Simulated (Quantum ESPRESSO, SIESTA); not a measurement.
A Quantum ESPRESSO input for a self-consistent single point of the (001) slab of ZrB2 (cut from a parent of space group no. 191; 6 atoms in the cell) (DFT, PBE, plane waves, PseudoDojo standard norm-conserving (PBE) pseudopotentials):

```fortran
&CONTROL
 calculation = 'scf',
 outdir = './tmp/',
 pseudo_dir = './',
 tprnfor = .true.,
 tstress = .true.,
/
&SYSTEM
 ibrav = 4,
 celldm(1) = 5.8706237031,
 celldm(3) = 5.567179055958,
 nat = 6,
 ntyp = 2,
 ecutwfc = 80,
 occupations = 'smearing',
 smearing = 'fermi-dirac',
 degauss = 0.0073499,
/
&ELECTRONS
 conv_thr = 1.0e-11,
 mixing_beta = 0.4,
/
ATOMIC_SPECIES
Zr    91.2240  Zr.upf
B     10.8100  B.upf
ATOMIC_POSITIONS {angstrom}
Zr    0.0000000000    0.0000000000    7.7650053300
Zr    0.0000000000    0.0000000000   11.2950013050
B     1.5533001387    0.8967982532    5.9999986950
B     0.0000000000    1.7935965065    5.9999986950
B     1.5533001387    0.8967982532    9.5299946700
B     0.0000000000    1.7935965065    9.5299946700
K_POINTS {automatic}
10 10 1  0 0 0
```

Question: Write the same calculation as an input for SIESTA.

Answer: This is the input that was run; spellings and numerical settings could be chosen otherwise.

```
# files in the folder: Zr.psml B.psml (PseudoDojo PBE standard)
SystemName  ZrB2
SystemLabel ZrB2

NumberOfAtoms                6
NumberOfSpecies              2
%block ChemicalSpeciesLabel
  1 40 Zr
  2 5 B
%endblock ChemicalSpeciesLabel
LatticeConstant              1.0 Ang
%block LatticeVectors
     3.106600000    0.000000000    0.000000000
    -1.553300000    2.690395000    0.000000000
     0.000000000    0.000000000   17.295000000
%endblock LatticeVectors
AtomicCoordinatesFormat      Ang
%block AtomicCoordinatesAndAtomicSpecies
     0.000000000    0.000000000    7.765005330  1
     0.000000000    0.000000000   11.295001305  1
     1.553301553    0.896797437    5.999998695  2
    -0.000001553    1.793597563    5.999998695  2
     1.553301553    0.896797437    9.529994670  2
    -0.000001553    1.793597563    9.529994670  2
%endblock AtomicCoordinatesAndAtomicSpecies

XC.functional                GGA
XC.authors                   PBE
PAO.BasisSize                DZP
PAO.EnergyShift              0.01 Ry
MeshCutoff                   400 Ry
%block kgrid.MonkhorstPack
   10   0   0  0.0
    0  10   0  0.0
    0   0   1  0.0
%endblock kgrid.MonkhorstPack
OccupationFunction           FD
ElectronicTemperature        1160.45 K

MaxSCFIterations             150
SCF.Mixer.Method             Broyden
SCF.Mixer.Weight             0.1
SCF.Mixer.History            8
SCF.DM.Tolerance             1.0E-04
Diag.ParallelOverK           true
WriteForces                  true
```

Basis, cutoffs, solver keys and any potentials are the target program's own. This input uses DFT, GGA PBE, numerical atomic orbitals DZP, PseudoDojo PBE standard norm-conserving potentials (rewritten from UPF to PSML).

The starting cell has typed, rounded lattice constants, without a prior relaxation at this level. The slab is cut from that crystal, and its faces are unrelaxed. For this run, on top of that: lattice scaled in the plane by 0.98.
